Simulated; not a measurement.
Substrate model: C(100) 2x1 dimer surface, 2 rows of 3 dimers, 6 layers, bottom layer H-capped and fixed, every top atom capped by H; cell 10.1 x 7.5 Å; H removed to leave two bare dimers; about 4 Å thick over the host's atoms, 24 atoms held. All values below come from PBE-D3(BJ) (plane waves to 420 eV, PAW). Sampling: 1x2x1 k points. The slab states were run without spin polarisation. Slab thickness, cell and mesh are as stated and are not converged limits. No zero-point or entropy terms are included. Each state was relaxed from one prepared geometry.

One SiH4 a cell is brought to C(100)-2x1:H with two bare dimers. Relaxed result near the molecule:

```
atom    x (Å)  y (Å)   z (Å)
------  -----  -----  ------
H(14)   3.137  0.629   7.377
H(30)   3.139  3.143   7.377
C(48)   6.220  0.620   6.250
C(62)   6.217  3.150   6.255
H(91)   5.677  5.660   7.395
Si(a0)  5.744  2.397   9.639
H(a1)   4.881  1.678   8.659
H(a2)   5.301  2.032  11.024
H(a3)   7.167  2.000   9.451
H(a4)   5.588  3.871   9.456
```

What is the adsorption energy against the free SiH4 and the slab before, and how much of it is dispersion?

-0.23 eV (negative: bound); the D3 term gives -0.23 eV of it. Its closest contacts to the rest of the cell: H(a1)...H(14) 2.41 Å, H(a1)...H(30) 2.61 Å, H(a4)...H(91) 2.73 Å.
